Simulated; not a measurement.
**Mg2Ge: response to strain**

Take Mg2Ge in the anti-fluorite structure (space group Fm-3m, No. 225; a = 6.4212 Å) as the base. Axes: x, y, z lie along the cube axes.

Strains are applied to the cell and any free atomic positions relax; under biaxial strain the out-of-plane vector relaxes too.

The values are results of PBE (PAW, without spin-orbit coupling), not measurements.

Notes on the quantities. energy relative to the base: free energy F.

| biaxial strain, plane normal [111], relaxed out of plane (%) | energy relative to the base (meV/atom) |
|---|---|
| 0 | 0.0 |
| 0.42 | 0.3 |
| 0.83 | 1.1 |
| 1.25 | 2.4 |
| 1.67 | ? |
| 2.08 | 6.6 |

### Question
Fit ΔE = Aε² + Bε³ (ε in %) to the rows shown and predict the withheld row.

### Answer
Least squares on the printed values gives A = 1.59 and B = -0.030 meV/atom (largest residual 0.0 meV/atom); this predicts 4.3 meV/atom, and the run gives 4.3 meV/atom, in agreement.

Stability against distortions was not tested.
